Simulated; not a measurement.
# A computed series for IrO2: pressure series

The reference is IrO₂ (space group Pa-3, No. 205; the pyrite-type high-pressure form, not the rutile form stable at ambient pressure; the cell is from a computed database).

```
CELL_PARAMETERS angstrom
      4.86280     0.00000     0.00000
      0.00000     4.86280     0.00000
      0.00000     0.00000     4.86280
ATOMIC_POSITIONS crystal
  Ir 0.50000 0.50000 0.00000
  Ir 0.00000 0.50000 0.50000
  Ir 0.00000 0.00000 0.00000
  Ir 0.50000 0.00000 0.50000
  O  0.15073 0.84927 0.34927
  O  0.84927 0.15073 0.65073
  O  0.34927 0.15073 0.84927
  O  0.65073 0.84927 0.15073
  O  0.65073 0.65073 0.65073
  O  0.34927 0.34927 0.34927
  O  0.84927 0.34927 0.15073
  O  0.15073 0.65073 0.84927
```

Cell and atoms are relaxed at each pressure.

Level of theory: PBEsol, no spin-orbit coupling.

```tsv
pressure (GPa)	volume per atom (Å³/atom)
-2	9.642
-1	9.612
0	9.582
0.3	9.574
0.7	9.562
1.5	9.539
3	?
5	9.442
7.5	9.375
```

Q: Fit the third-order Birch–Murnaghan form P(V) = (3B₀/2)[(V₀/V)^(7/3) − (V₀/V)^(5/3)]·[1 + (3/4)(B₀′ − 4)((V₀/V)^(2/3) − 1)] (squares taken in P) to the rows shown and predict the withheld row.

A: Least squares on the printed values gives V₀ = 9.582 Å³/atom, B₀ = 328 GPa, B₀′ = 4.1; this predicts 9.497 Å³/atom, and the run gives 9.497 Å³/atom, in agreement.

Load acts through the strain it causes; cell and atoms are relaxed under it. Stability against distortions was not tested. Competing phases, rutile among them, were not computed. No Hubbard U is applied, and correlation can decide whether such a compound is a metal. The final runs are not spin-polarised.
